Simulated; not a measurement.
# A computed series for YRu3Si2: alloy series

The parent structure is YRu₃Si₂ (space group P6/mmm, No. 191; a = 5.492 Å, c = 3.610 Å; a cell from a computed database, its experimental status unchecked).

The other end (x = 1) is YAl2Ru3 (space group P6/mmm, No. 191; a hypothetical phase, not in the database extracts checked): 16.57 Å³/atom, gap zero; this end may not be an ambient phase.

Al replaces a fraction x of Si; each row is one arrangement (x, atoms in the cell, starting space group or random), fully relaxed.

Method: PBEsol, PAW, 420 eV (scalar-relativistic without spin-orbit coupling).

Notes on the quantities. mixing energy: to 0.01 eV only: unlike meshes or grids; against an end that may be hypothetical.

```csv
change,mixing energy,volume per atom
base,–,15.72 Å³
"x(Al) = 0.25, 12 atoms, Pmm2",0.00 eV/atom,15.95 Å³
"x(Al) = 0.5, 6 atoms, P-6m2",+0.01 eV/atom,(withheld)
"x(Al) = 0.5, 12 atoms, Immm",-0.02 eV/atom,16.12 Å³
"x(Al) = 0.75, 12 atoms, P-6m2",0.00 eV/atom,16.36 Å³
```

Q: What belongs in the blanks?

A: 
- x(Al) = 0.5, 6 atoms, P-6m2, volume per atom: 16.14 Å³

Each cell is one ordered arrangement of few atoms, which overstates ordering effects compared with a random alloy. No phonon test of stability was made. The final runs are not spin-polarised. An odd electron count without spin: Y2AlRu6Si3, YRu3Si2, YAl2Ru3 and Y2Al3Ru6Si. YAl2Ru3 and Y2Al3Ru6Si have a high density of states at the Fermi level and may be magnetic at this level.
